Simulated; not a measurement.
# Alloy series in Be

Base system: Be in the hcp (Mg type) structure (space group P6_3/mmc, No. 194; a = 2.264 Å, c = 3.564 Å).

The other end (x = 1) is Li in the hcp (Mg type) structure (space group P6_3/mmc, No. 194; a model cell): 21.00 Å³/atom, gap zero; this end may not be an ambient phase.

Li replaces a fraction x of Be; each row is one arrangement (x, atoms in the cell, starting space group or random), fully relaxed.

Computed with an electronic-structure code, r2SCAN, PAW, cutoff 500 eV, spin-orbit coupling left out.

| Li fraction x | volume per atom (Å³/atom) |
|---|---|
| 0 | 7.908 |
| 0.25 (P2_1/m, 8 atoms) | 9.224 |
| 0.375 (Amm2, 8 atoms) | 10.199 |
| 0.375 (P3m1, 8 atoms) | 10.133 |
| 0.667 (Cmcm, 6 atoms) | ? |
| 1 | 21.000 |

**Question.** Fit V(x) = (1 − x) V(0) + x V(1) − b x(1 − x) with the ends held (b = 0 is Vegard's rule) to the rows shown and predict the withheld row.

**Answer.** Least squares on the printed values gives b = 11.10 Å³/atom, against 16.640 Å³/atom from the straight line alone (largest residual 0.124 Å³/atom); this predicts 14.175 Å³/atom, and the run gives 13.722 Å³/atom, 0.453 lower.

Each cell is one ordered arrangement of few atoms, which overstates ordering effects compared with a random alloy. Whether these cells are dynamically stable was not tested. This is not the structure that Li has at room temperature and ambient pressure.
